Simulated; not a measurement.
# Input and output of a self-consistent single point for Na2S (I4mm, 3 atoms in the cell) (unnamed code)

Level of theory: PBE (plane waves, PAW; the unnamed code).

This input was run:

Unnamed-code input:
```yaml
# Na2S
crystal:
  lattice:
    - [0.00000000, 3.26019000, 3.26019000]
    - [3.26019000, 0.00000000, 3.26019000]
    - [3.26019000, 3.26019000, 0.00000000]
  atoms:
    - { symbol: Na, position: [0.25000000, 0.25000000, 0.25000000] }
    - { symbol: Na, position: [0.75000000, 0.75000000, 0.75000000] }
    - { symbol: S, position: [0.00766800, 0.00766800, -0.00766800] }
basis:
  ecutwfc: 420.0 eV
kpoints:
  mp_grid:
    grid: [7, 7, 7]
hamiltonian:
  xc: pbe
  pseudopotentials:
    kind: paw
scf:
  occupations:
    method: fermi_dirac
    width: 0.02 eV
output:
  forces: true
  eigenvalues: true
  stress: true
```

Log, with long lists cut:

```
WARN dft: RAYON_NUM_THREADS=1 ignored (pool sized by the plan → 1); use --threads N
Pseudopotentials: kind: paw
Pseudopotential: Na, paw, valence charge 9
Pseudopotential: S, paw, valence charge 6
Crystal: 3 atoms, lattice volume = 69.304 Å³
Basis set: ecut = 420 eV, 1363 PW (Γ), exchange–correlation on 64×64×64 points (8 copies of the dense FFT grid, shifted against one another)
Bands: 16, of which v1, the nominal top of the filled ones, is band 12 counted from 1 (11 counted from 0)
Symmetry: 8 space group operations
Space group: I4mm (ITA 107), of the structure as read, at distance tolerance 4.1e-5 Å
k-points: 40 of 343 (time reversal used)
Initial density: superposition of atomic densities (neutral atoms: chi_scale 0, normalization atom), corrected by the library's trained network
Initial wavefunctions: pseudopotential atomic-orbital guess
Eigensolver: davidson
Functional: x = pbe(κ = 0.804, μ = 0.2195149727645171), c = pbe(β = 0.06672455060314922)
SCF iter   1: F=—  HF=-3878.137201 eV  |F-HF|=—  |Δ(HF+E_count)|=         —  Δρ=3.42e-4  dr2=1.15e-4  ethr=1.77e-3  ⟨swp⟩=6.0  Hψ=3086  notcnv=0
all-band conjugate gradients solve this SCF's bands
preconditioner: auto → none
SCF iter   2: F=—  HF=-3878.136467 eV  |F-HF|=—  |Δ(HF+E_count)|=   7.34e-4  Δρ=6.36e-4  dr2=6.49e-4  ethr=4.79e-7  ⟨swp⟩=3.0  Hψ=1610  notcnv=0
SCF iter   3: F=—  HF=-3878.136388 eV  |F-HF|=—  |Δ(HF+E_count)|=   7.87e-5  Δρ=4.80e-4  dr2=3.76e-4  ethr=4.79e-7  ⟨swp⟩=2.0  Hψ=727  notcnv=0
SCF iter   4: F=—  HF=-3878.136299 eV  |F-HF|=—  |Δ(HF+E_count)|=   8.86e-5  Δρ=4.06e-5  dr2=1.07e-6  ethr=4.79e-7  ⟨swp⟩=2.0  Hψ=800  notcnv=0
SCF iter   5: F=—  HF=-3878.136256 eV  |F-HF|=—  |Δ(HF+E_count)|=   4.37e-5  Δρ=8.18e-5  dr2=9.61e-6  ethr=4.47e-9  ⟨swp⟩=3.0  Hψ=1228  notcnv=0
SCF iter   6: F=—  HF=-3878.136253 eV  |F-HF|=—  |Δ(HF+E_count)|=   2.61e-6  Δρ=3.06e-5  dr2=1.24e-6  ethr=4.47e-9  ⟨swp⟩=2.0  Hψ=800  notcnv=0
SCF iter   7: F=-3878.136253 eV  HF=-3878.136253 eV  |F-HF|=3.34e-8  |Δ(HF+E_count)|=   3.78e-7  Δρ=5.87e-6  dr2=4.29e-8  ethr=4.17e-10  ⟨swp⟩=3.0  Hψ=2213  notcnv=0
SCF 1 converged in 7 iterations: F = -3878.136253 eV  dr2 = 4.29e-8
SCF converged after 7 iterations
Free energy (F): -3878.136253 eV
Harris-Foulkes:  -3878.136253 eV  (|F-HF|=3.34e-8)
Internal energy: -3878.136253 eV  (E = F + TS)
E sigma→0 (E₀):  -3878.136253 eV
Fermi energy:    3.375165 eV
--- Per-component energies (eV) ---
  E_band       = -441.140119
  E_kinetic    = 349.782184
  E_local      = -2814.417270  (includes V_loc(G=0)·N_el)
  E_nonlocal   = 258.744538
  E_hartree    = 1019.314342
  E_xc         = -176.550610
  E_vxc        = -189.534813  (∫ρ·V_xc dr)
  E_paw        = -1126.528013  (= ΣΔE_a)
  E_vpaw       = -84.340282  (= ΣTr[D̂ρ^β])
  E_aug_tail   = -0.000047  (compensation charges beyond the density's cutoff)
  E_ewald      = -1388.481376
  E_smearing   = -0.000000  (= −TS)
  E_closure    = -0.000000  (closes the sum)
  Σ components = -3878.136253   (vs F -3878.136253, Δ=0.00e0)
--- Forces (eV/Å), atoms counted from 1 ---
  atom   1  Na    -0.00000000    -0.00000000     0.07354009
  atom   2  Na     0.00000000     0.00000000     0.07354009
  atom   3  S      0.00000000     0.00000000    -0.14709299
  max |Σ_I F_I| component: 1.28e-5 eV/Å
--- Stress (GPa, compression-positive) ---
        0.681663       0.000000       0.000000
        0.000000       0.681663       0.000000
        0.000000       0.000000       0.653100
  P = ⅓ Tr σ = 0.6721 GPa (6.721 kbar)
  The stress holds the Pulay correction. Without it, at fixed plane waves, as pw.x and ABINIT print it: P = 0.6689 GPa
--- Band table (eV; the first three rows and the last of 40) ---
  k-point 0: bands = ["-48.1879", "-48.1757", "-20.1341", "-20.1341", "-20.1340", "-20.0789", "-20.0786", "-20.0786", "-8.0595", "2.0913", "2.0913", "2.0923", "4.6101", "9.8464", "9.8464", "9.8487"]
  k-point 1: bands = ["-48.1873", "-48.1763", "-20.1324", "-20.1316", "-20.1315", "-20.0829", "-20.0816", "-20.0814", "-8.0145", "1.6285", "2.0650", "2.0658", "5.2083", "9.5659", "9.9499", "9.9536"]
  k-point 2: bands = ["-48.1856", "-48.1780", "-20.1273", "-20.1244", "-20.1243", "-20.0934", "-20.0896", "-20.0894", "-7.9103", "0.9230", "2.0082", "2.0091", "6.2036", "9.0383", "9.6460", "9.6479"]
  k-point 39: bands = ["-48.1833", "-48.1801", "-20.1597", "-20.1430", "-20.1423", "-20.0748", "-20.0742", "-20.0654", "-7.7333", "0.6946", "1.4353", "1.6674", "6.2083", "8.3439", "10.3789", "11.3504"]
```

The run converged in 7 iterations.

The starting cell has typed, rounded lattice constants, without a prior relaxation at this level. Its lattice was rescaled by up to half a per cent. One atom was moved a little off its site on purpose. The unnamed code's pressure includes its estimate of the finite-basis (Pulay) stress.
